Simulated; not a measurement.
Where the default PAW files enter, the runs use the earlier of the program's two default sets.

Given:

```xyz
6
Lattice="2.9592 0.0000 0.0000 0.0000 6.5052 0.0000 0.0000 3.2526 3.2526" Properties=species:S:1:pos:R:3 pbc="T T T"
Ti     0.0000     3.2526     0.0000
Ti     1.4796     0.0000     0.0000
O      1.4796     3.2526     1.2729
O      1.4796     6.5052     1.9796
O      0.0000     1.2729     0.0000
O      0.0000     5.2322     0.0000
```

Space group of this cell: P4_2/mnm, rutile. The cell is taken as given; by r2SCAN its mean pressure is -0.8 GPa.

Level of theory: r2SCAN (plane waves, PAW).

The current runs along the normal of the first two printed vectors; no spin-orbit coupling. Scaled by the factor s: all lengths (ions clamped). Meshes 10×10×10 and 10×6 across the current in all rows.

```csv
s,mean pressure (GPa),band gap (eV)
0.98,16.3,?
1.00,-0.8,2.20
1.02,-13.8,2.04
```

Task: Take the slope of the band gap against ln s from the two given rows, extrapolate to s = 0.98, and say what the run there gives.

Result: Slope = (2.04 − 2.20) / ln 1.02 = -8.08 eV. The line gives 2.20 + (-8.08) × ln 0.98 = 2.36 eV. The run gives 2.37 eV, on the line within the rounding of the gaps.
